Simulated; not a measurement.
The reference is Lu in the hcp (Mg type) structure (space group P6_3/mmc, No. 194; a = 3.443 Å, c = 5.367 Å; relaxed with 0.1 eV smearing). Axes: x lies along a and z along c of the hexagonal cell.

Calculations: PBEsol, PAW, 420 eV (scalar-relativistic without spin-orbit coupling).

Modification: uniaxial strain ε_xx = +1.00 %, all other strain components held at zero, atoms relaxed at fixed cell.

Predict the stress tensor and what it implies for the stiffness.

Stress of the strained cell less that of the base (GPa, compression positive):
```
   -0.9     0.0     0.0
    0.0    -0.3     0.0
    0.0     0.0    -0.2
```

Then −Δσ_ii/ε with ε = 0.0100 gives relaxed-ion elastic constants: C11 ≈ 95 GPa and C12 ≈ 29 GPa.

No phonon test of stability was made.
